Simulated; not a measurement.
HfSi2 (1 1 0) on silicon (1 1 0) (film strained to the substrate, started from cuts of the bulks and a machine-learned relaxation)

A periodic stack without vacuum, HfSi2 (1 1 0) on silicon (1 1 0) (film strained to the substrate, started from cuts of the bulks and a machine-learned relaxation): substrate slab Si64, film Hf12Si30, surface cells [[0, -2], [2, -2]] and [[0, -1], [3, -1]], film strained by -0.3 and +2.8 %, outermost planes Si/Si and Si/Si as cut, which need not be the usual terminations and can put a slab off its formula.

The start was prepared with a machine-learned potential, and the result is one local minimum, with the in-plane cell held and forces under 0.04 eV/Å; the film can end far from its bulk form.

Calculation: PBE (plane waves to 420 eV, PAW). Scalar-relativistic, without spin–orbit coupling; the runs are not spin-polarised; PBE gaps are too small against experiment. Its k-point mesh 4×3×1, Fermi–Dirac width 0.05 eV.

```
Quantity                                                                                    Value
--------------------------------------------------------------------------------  ---------------
interface area                                                                            84.6 Å²
period                                                                                    24.57 Å
gaps between the outermost planes at the two interfaces                           1.38 and 1.37 Å
Si–Si contacts across the interfaces within 1.22 times the sum of covalent radii  14, mean 2.38 Å
Hf–Si contacts across the interfaces within 1.22 times the sum of covalent radii   2, mean 3.18 Å
hole barrier (PBE)                                                                        0.15 eV
electron barrier (PBE)                                                                    0.46 eV
```

```yaml
crystal:
  lattice:
    - [7.73569, 0.00017, 0.03131]
    - [7.73584, 10.93975, -0.06446]
    - [-1.18788, 0.23501, 24.56718]
  atoms:
    - { symbol: Si, position: [0.66538, 0.25532, 0.11337] }
    - { symbol: Si, position: [0.14714, 0.26128, 0.11322] }
    - { symbol: Si, position: [0.66696, 0.75072, 0.11645] }
    - { symbol: Si, position: [0.17277, 0.75600, 0.11537] }
    - { symbol: Si, position: [0.29757, 0.37326, 0.11702] }
    - { symbol: Si, position: [0.77308, 0.38869, 0.10442] }
    - { symbol: Si, position: [0.29363, 0.88185, 0.11186] }
    - { symbol: Si, position: [0.79942, 0.86901, 0.11884] }
    - { symbol: Si, position: [0.64112, 0.99580, 0.04383] }
    - { symbol: Si, position: [0.14399, 0.00280, 0.03078] }
    - { symbol: Si, position: [0.66738, 0.50603, 0.01749] }
    - { symbol: Si, position: [0.17806, 0.50661, 0.04387] }
    - { symbol: Si, position: [0.27195, 0.13397, 0.03593] }
    - { symbol: Si, position: [0.77797, 0.11321, 0.04194] }
    - { symbol: Si, position: [0.28841, 0.63831, 0.03561] }
    - { symbol: Si, position: [0.80662, 0.62019, 0.04124] }
    - { symbol: Si, position: [0.18804, 0.25410, 0.27066] }
    - { symbol: Si, position: [0.68825, 0.25343, 0.27062] }
    - { symbol: Si, position: [0.18652, 0.75429, 0.27090] }
    - { symbol: Si, position: [0.68742, 0.75320, 0.27075] }
    - { symbol: Si, position: [0.81313, 0.37768, 0.26836] }
    - { symbol: Si, position: [0.31349, 0.37882, 0.27167] }
    - { symbol: Si, position: [0.81109, 0.87964, 0.27229] }
    - { symbol: Si, position: [0.31284, 0.87844, 0.26964] }
    - { symbol: Si, position: [0.17924, 0.00461, 0.19116] }
    - { symbol: Si, position: [0.67582, 0.00587, 0.19331] }
    - { symbol: Si, position: [0.17553, 0.50426, 0.19334] }
    - { symbol: Si, position: [0.67416, 0.50123, 0.18868] }
    - { symbol: Si, position: [0.80589, 0.12870, 0.19179] }
    - { symbol: Si, position: [0.29838, 0.13169, 0.19134] }
    - { symbol: Si, position: [0.80085, 0.62476, 0.19337] }
    - { symbol: Si, position: [0.30209, 0.62876, 0.19281] }
    - { symbol: Si, position: [0.70553, 0.25357, 0.42811] }
    - { symbol: Si, position: [0.21313, 0.25060, 0.42859] }
    - { symbol: Si, position: [0.71066, 0.75746, 0.42656] }
    - { symbol: Si, position: [0.20937, 0.75349, 0.42714] }
    - { symbol: Si, position: [0.33219, 0.37771, 0.42872] }
    - { symbol: Si, position: [0.83571, 0.37634, 0.42656] }
    - { symbol: Si, position: [0.33596, 0.87797, 0.42655] }
    - { symbol: Si, position: [0.83726, 0.88104, 0.43125] }
    - { symbol: Si, position: [0.69848, 0.00449, 0.35154] }
    - { symbol: Si, position: [0.19804, 0.00336, 0.34820] }
    - { symbol: Si, position: [0.70049, 0.50255, 0.34759] }
    - { symbol: Si, position: [0.19865, 0.50376, 0.35022] }
    - { symbol: Si, position: [0.32356, 0.12805, 0.34931] }
    - { symbol: Si, position: [0.82327, 0.12878, 0.34929] }
    - { symbol: Si, position: [0.32507, 0.62787, 0.34906] }
    - { symbol: Si, position: [0.82410, 0.62901, 0.34918] }
    - { symbol: Si, position: [0.23961, 0.24825, 0.58398] }
    - { symbol: Si, position: [0.73337, 0.26905, 0.57797] }
    - { symbol: Si, position: [0.22359, 0.74366, 0.58436] }
    - { symbol: Si, position: [0.70494, 0.76218, 0.57857] }
    - { symbol: Si, position: [0.87042, 0.38634, 0.57607] }
    - { symbol: Si, position: [0.36740, 0.37950, 0.58921] }
    - { symbol: Si, position: [0.84453, 0.87610, 0.60240] }
    - { symbol: Si, position: [0.33354, 0.87553, 0.57599] }
    - { symbol: Si, position: [0.21388, 0.00896, 0.50287] }
    - { symbol: Si, position: [0.73839, 0.99363, 0.51552] }
    - { symbol: Si, position: [0.21802, 0.50023, 0.50808] }
    - { symbol: Si, position: [0.71220, 0.51310, 0.50106] }
    - { symbol: Si, position: [0.84609, 0.12697, 0.50652] }
    - { symbol: Si, position: [0.36431, 0.12093, 0.50669] }
    - { symbol: Si, position: [0.84468, 0.63139, 0.50344] }
    - { symbol: Si, position: [0.33885, 0.62611, 0.50455] }
    - { symbol: Hf, position: [0.29468, 0.28194, 0.72610] }
    - { symbol: Hf, position: [0.98781, 0.59608, 0.73012] }
    - { symbol: Hf, position: [0.64594, 0.94143, 0.71926] }
    - { symbol: Hf, position: [0.71241, 0.43942, 0.75142] }
    - { symbol: Hf, position: [0.41617, 0.77380, 0.74740] }
    - { symbol: Hf, position: [0.07570, 0.11179, 0.74919] }
    - { symbol: Hf, position: [0.43593, 0.27028, 0.87068] }
    - { symbol: Hf, position: [0.09536, 0.60832, 0.87253] }
    - { symbol: Hf, position: [0.79915, 0.94270, 0.86846] }
    - { symbol: Hf, position: [0.86577, 0.44055, 0.90059] }
    - { symbol: Hf, position: [0.52379, 0.78605, 0.88980] }
    - { symbol: Hf, position: [0.21691, 0.10018, 0.89377] }
    - { symbol: Si, position: [0.63111, 0.27135, 0.77809] }
    - { symbol: Si, position: [0.29964, 0.60879, 0.77913] }
    - { symbol: Si, position: [0.97937, 0.94191, 0.76675] }
    - { symbol: Si, position: [0.37446, 0.45243, 0.68081] }
    - { symbol: Si, position: [0.07508, 0.76211, 0.70560] }
    - { symbol: Si, position: [0.71786, 0.11772, 0.70503] }
    - { symbol: Si, position: [0.87423, 0.46506, 0.66226] }
    - { symbol: Si, position: [0.67034, 0.68671, 0.65839] }
    - { symbol: Si, position: [0.24901, 0.13491, 0.65978] }
    - { symbol: Si, position: [0.78663, 0.26052, 0.67249] }
    - { symbol: Si, position: [0.43415, 0.62205, 0.66356] }
    - { symbol: Si, position: [0.31501, 0.94228, 0.66547] }
    - { symbol: Si, position: [0.79369, 0.26434, 0.91482] }
    - { symbol: Si, position: [0.43676, 0.61986, 0.91429] }
    - { symbol: Si, position: [0.13699, 0.92980, 0.93918] }
    - { symbol: Si, position: [0.53213, 0.44019, 0.85312] }
    - { symbol: Si, position: [0.21198, 0.77335, 0.84079] }
    - { symbol: Si, position: [0.88047, 0.11074, 0.84177] }
    - { symbol: Si, position: [0.10508, 0.43839, 0.80776] }
    - { symbol: Si, position: [0.77511, 0.77621, 0.80347] }
    - { symbol: Si, position: [0.44606, 0.10690, 0.80300] }
    - { symbol: Si, position: [0.06562, 0.27515, 0.81685] }
    - { symbol: Si, position: [0.73654, 0.60592, 0.81644] }
    - { symbol: Si, position: [0.40654, 0.94369, 0.81213] }
    - { symbol: Si, position: [0.19626, 0.43991, 0.95440] }
    - { symbol: Si, position: [0.07855, 0.75992, 0.95637] }
    - { symbol: Si, position: [0.72479, 0.12162, 0.94742] }
    - { symbol: Si, position: [0.26282, 0.24713, 0.96011] }
    - { symbol: Si, position: [0.84114, 0.69619, 0.96156] }
    - { symbol: Si, position: [0.63603, 0.91781, 0.95755] }
```
